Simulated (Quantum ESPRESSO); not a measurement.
**A self-consistent single point of Ta₂Ni₃Ge (P6_3/mmc, 12 atoms in the cell) with Quantum ESPRESSO**

Method: LDA (PZ), PSlibrary ultrasoft (LDA) pseudopotentials (plane waves; Quantum ESPRESSO).

The input file:

```fortran
&CONTROL
 calculation = 'scf'
 prefix = 'ta2ni3ge'
 outdir = './tmp'
 pseudo_dir = './'
 tprnfor = .true.
 tstress = .true.
/
&SYSTEM
 ibrav = 0
 celldm(1) = 9.0750957555
 nat = 12
 ntyp = 3
 ecutwfc = 50
 ecutrho = 300
 occupations = 'smearing'
 smearing = 'marzari-vanderbilt'
 degauss = 0.019992
 nspin = 2
 starting_magnetization(1) = 0.077
/
&ELECTRONS
 conv_thr = 1.0d-10
 mixing_beta = 0.4
/
ATOMIC_SPECIES
Ta   180.9479  Ta.pz-spn-rrkjus_psl.1.0.0.UPF
Ni    58.6934  Ni.pz-n-rrkjus_psl.1.0.0.UPF
Ge    72.6300  Ge.pz-n-rrkjus_psl.1.0.0.UPF
ATOMIC_POSITIONS {angstrom}
Ta    2.4011669303    1.3863143736    7.1545281191
Ta    0.0000000000    2.7726287472    0.4439808809
Ta    0.0000000000    2.7726287472    3.3552736191
Ta    2.4011669303    1.3863143736    4.2432353809
Ni    0.0000000000    1.4261015961    5.6988817500
Ni    2.4011669303    2.7328415246    1.8996272500
Ni    3.5672936500    0.7130507981    1.8996272500
Ni   -1.1661267197    3.4458923227    5.6988817500
Ni    1.1661267197    3.4458923227    5.6988817500
Ni    1.2350402106    0.7130507981    1.8996272500
Ge    0.0000000000    0.0000000000    0.0000000000
Ge    0.0000000000    0.0000000000    3.7992545000
K_POINTS {automatic}
6 6 3  0 0 0
CELL_PARAMETERS {alat}
   1.0000000000     0.0000000000     0.0000000000
  -0.5000000000     0.8660254038     0.0000000000
   0.0000000000     0.0000000000     1.5822533836
```

The program printed (abridged):

```
     file Ta.pz-spn-rrkjus_psl.1.0.0.UPF: wavefunction(s)  5D renormalized
     file Ni.pz-n-rrkjus_psl.1.0.0.UPF: wavefunction(s)  3D renormalized
     Message from routine setup:
     using ibrav=0 with symmetry is DISCOURAGED, use correct ibrav instead
     G-vector sticks info
     --------------------
     sticks:   dense  smooth     PW     G-vecs:    dense   smooth      PW
     Sum        1711    1135    313                89785    48827    7415

     bravais-lattice index     =            0
     lattice parameter (alat)  =       9.0751  a.u.
     unit-cell volume          =    1024.1423 (a.u.)^3
     number of atoms/cell      =           12
     number of atomic types    =            3
     number of electrons       =       120.00
     number of Kohn-Sham states=           72
     kinetic-energy cutoff     =      50.0000  Ry
     charge density cutoff     =     300.0000  Ry
     scf convergence threshold =      1.0E-10
     mixing beta               =       0.4000
     number of iterations used =            8  plain     mixing
     Exchange-correlation= LDA
                           (   1   1   0   0   0   0   0)

     crystal axes: (cart. coord. in units of alat)
               a(1) = (   1.000000   0.000000   0.000000 )
               a(2) = (  -0.500000   0.866025   0.000000 )
               a(3) = (   0.000000   0.000000   1.582253 )

     reciprocal axes: (cart. coord. in units 2 pi/alat)
               b(1) = (  1.000000  0.577350 -0.000000 )
               b(2) = (  0.000000  1.154701  0.000000 )
               b(3) = (  0.000000 -0.000000  0.632010 )

     ./Ta.pz-spn-rrkjus_psl.1.0.0.UPF
     Pseudo is Ultrasoft + core correction, Zval = 13.0
     Using radial grid of 1273 points,  6 beta functions with:
     Q(r) pseudized with 0 coefficients

     ./Ni.pz-n-rrkjus_psl.1.0.0.UPF
     Pseudo is Ultrasoft + core correction, Zval = 10.0
   [... lines left out ...]
         5        Ni     tau(   5) = (   0.0000000   0.2969601   1.1866900  )
         6        Ni     tau(   6) = (   0.5000000   0.5690653   0.3955633  )
         7        Ni     tau(   7) = (   0.7428250   0.1484801   0.3955633  )
         8        Ni     tau(   8) = (  -0.2428250   0.7175453   1.1866900  )
         9        Ni     tau(   9) = (   0.2428250   0.7175453   1.1866900  )
        10        Ni     tau(  10) = (   0.2571750   0.1484801   0.3955633  )
        11        Ge     tau(  11) = (   0.0000000   0.0000000   0.0000000  )
        12        Ge     tau(  12) = (   0.0000000   0.0000000   0.7911267  )

     number of k points=    14  Marzari-Vanderbilt smearing, width (Ry)=  0.0200
                       cart. coord. in units 2pi/alat
        k(    1) = (   0.0000000   0.0000000   0.0000000), wk =   0.0092593
        k(    2) = (   0.0000000   0.0000000   0.2106700), wk =   0.0185185
        k(    3) = (   0.0000000   0.1924501   0.0000000), wk =   0.0555556
   [... 11 lines left out ...]

     Dense  grid:    89785 G-vectors     FFT dimensions: (  54,  54,  80)

     Smooth grid:    48827 G-vectors     FFT dimensions: (  45,  45,  72)

     Initial potential from superposition of free atoms

     starting charge     119.9949, renormalised to     120.0000
     Self-consistent Calculation

     iteration #  1     ecut=    50.00 Ry     beta= 0.40
     Davidson diagonalization with overlap
     ethr =  1.00E-02,  avg # of iterations =  2.0

     total energy              =   -1184.68473584 Ry
     estimated scf accuracy    <       3.52363847 Ry

     total magnetization       =     1.50 Bohr mag/cell
     absolute magnetization    =     1.52 Bohr mag/cell

     iteration #  2     ecut=    50.00 Ry     beta= 0.40
     Davidson diagonalization with overlap
     ethr =  2.94E-03,  avg # of iterations =  5.3

     total energy              =   -1182.95890811 Ry
     estimated scf accuracy    <      46.53068441 Ry

     total magnetization       =     0.59 Bohr mag/cell
     absolute magnetization    =     0.70 Bohr mag/cell

     iteration #  3     ecut=    50.00 Ry     beta= 0.40
     Davidson diagonalization with overlap
     ethr =  2.94E-03,  avg # of iterations =  3.6

     total energy              =   -1186.36686359 Ry
     estimated scf accuracy    <       0.06688107 Ry

   [... lines left out ...]
     estimated scf accuracy    <          3.7E-10 Ry

     total magnetization       =     0.00 Bohr mag/cell
     absolute magnetization    =     0.00 Bohr mag/cell

     iteration # 18     ecut=    50.00 Ry     beta= 0.40
     Davidson diagonalization with overlap
     ethr =  3.11E-13,  avg # of iterations =  5.4

     Magnetic moment per site  (integrated on atomic sphere of radius R)
     atom   1 (R=0.232)  charge= 10.2885  magn=  0.0000
     atom   2 (R=0.232)  charge= 10.2885  magn=  0.0000
     atom   3 (R=0.232)  charge= 10.2885  magn=  0.0000
     atom   4 (R=0.232)  charge= 10.2885  magn=  0.0000
     atom   5 (R=0.200)  charge=  8.4911  magn= -0.0000
     atom   6 (R=0.200)  charge=  8.4911  magn= -0.0000
     atom   7 (R=0.200)  charge=  8.4911  magn= -0.0000
     atom   8 (R=0.200)  charge=  8.4911  magn= -0.0000
     atom   9 (R=0.200)  charge=  8.4911  magn= -0.0000
     atom  10 (R=0.200)  charge=  8.4911  magn= -0.0000
     atom  11 (R=0.204)  charge=  1.9179  magn= -0.0000
     atom  12 (R=0.204)  charge=  1.9179  magn= -0.0000
     End of self-consistent calculation

 ------ SPIN UP ------------

          k = 0.0000 0.0000 0.0000 (  6099 PWs)   bands (ev):

   -50.7654 -50.7456 -50.7041 -50.6841 -17.4806 -17.4806 -17.4441 -17.4441
   -17.3524 -17.3361 -17.0797 -17.0797 -17.0418 -17.0418 -17.0076 -17.0014
     5.0174   6.4086   9.3494  11.2220  11.2220  11.6567  12.2669  12.3642
    12.3897  12.6089  12.6089  12.6236  12.7893  12.7893  13.6543  13.6951
    13.6951  13.8754  13.8754  13.8894  13.8894  14.2869  14.2869  14.7690
    14.8243  14.8243  14.8540  15.3260  15.3759  15.3759  15.4005  15.4703
    15.4725  15.4725  15.4941  15.4941  15.5763  15.5763  16.1375  16.1375
    16.6375  16.6375  16.6624  16.6630  17.0657  17.0657  17.3171  17.3171
    17.5248  18.7274  18.9676  20.3159  20.3159  20.4539  20.4539  20.6461

          k = 0.0000 0.0000 0.2107 (  6134 PWs)   bands (ev):

   -50.7616 -50.7520 -50.6977 -50.6882 -17.4720 -17.4720 -17.4539 -17.4539
   -17.3467 -17.3385 -17.0696 -17.0696 -17.0507 -17.0507 -17.0080 -17.0048
     5.2812   5.9410   9.9893  10.9811  11.4283  11.4283  11.9762  11.9762
    12.0531  12.2006  12.9725  13.1936  13.3076  13.3076  13.6190  13.6190
    13.7366  13.7366  13.7530  13.7530  13.7702  14.2899  14.7026  14.7026
    14.8855  15.1421  15.2064  15.2064  15.3642  15.3642  15.4176  15.4524
    15.4808  15.4808  15.5352  15.5352  15.5445  15.5445  15.6537  15.6537
    16.2692  16.2692  16.6627  16.6628  17.2208  17.2208  17.2819  17.2819
    17.3147  17.6087  19.3559  20.3770  20.3770  20.4493  20.4493  20.4500

   [... 12 blocks of this kind left out ...]

 ------ SPIN DOWN ----------

          k = 0.0000 0.0000 0.0000 (  6099 PWs)   bands (ev):

   -50.7654 -50.7456 -50.7041 -50.6841 -17.4806 -17.4806 -17.4441 -17.4441
   -17.3524 -17.3362 -17.0797 -17.0797 -17.0418 -17.0418 -17.0076 -17.0014
     5.0174   6.4086   9.3494  11.2220  11.2220  11.6567  12.2669  12.3641
    12.3897  12.6089  12.6089  12.6237  12.7893  12.7893  13.6542  13.6951
    13.6951  13.8754  13.8754  13.8894  13.8894  14.2869  14.2869  14.7690
    14.8243  14.8243  14.8540  15.3260  15.3759  15.3759  15.4005  15.4703
   [... lines left out ...]
     the Fermi energy is    17.0543 ev
!    total energy              =   -1186.46288285 Ry
     total magnetization       =     0.00 Bohr mag/cell
     absolute magnetization    =     0.00 Bohr mag/cell
   [... lines left out ...]

     convergence has been achieved in  18 iterations

     Forces acting on atoms (cartesian axes, Ry/au):

     atom    1 type  1   force =     0.00000000    0.00000000   -0.00103356
     atom    2 type  1   force =    -0.00000000   -0.00000000    0.00103356
     atom    3 type  1   force =    -0.00000000    0.00000000   -0.00103356
     atom    4 type  1   force =     0.00000000   -0.00000000    0.00103356
     atom    5 type  2   force =     0.00000000    0.00103088    0.00000000
     atom    6 type  2   force =     0.00000000   -0.00103088   -0.00000000
     atom    7 type  2   force =    -0.00089276    0.00051544   -0.00000000
     atom    8 type  2   force =     0.00089276   -0.00051544    0.00000000
     atom    9 type  2   force =    -0.00089276   -0.00051544    0.00000000
     atom   10 type  2   force =     0.00089276    0.00051544   -0.00000000
     atom   11 type  3   force =     0.00000000    0.00000000    0.00000000
     atom   12 type  3   force =     0.00000000    0.00000000    0.00000000

     Total force =     0.003263     Total SCF correction =     0.000011

          total   stress  (Ry/bohr**3)                   (kbar)     P=        1.15
  -0.00000526   0.00000000  -0.00000000           -0.77        0.00       -0.00
   0.00000000  -0.00000526  -0.00000000            0.00       -0.77       -0.00
  -0.00000000  -0.00000000   0.00003386           -0.00       -0.00        4.98

   JOB DONE.
```

The run converged in 18 iterations.

The starting cell comes from a database of computed structures (which also holds hypothetical and non-ambient phases and stackings), without a prior relaxation at this level. Its lattice was rescaled by a random factor within 2.5 % of one. The starting moments vanished: the run ended non-magnetic, which need not be the lowest state.

Cost on one core of a shared machine: roughly 10 min.
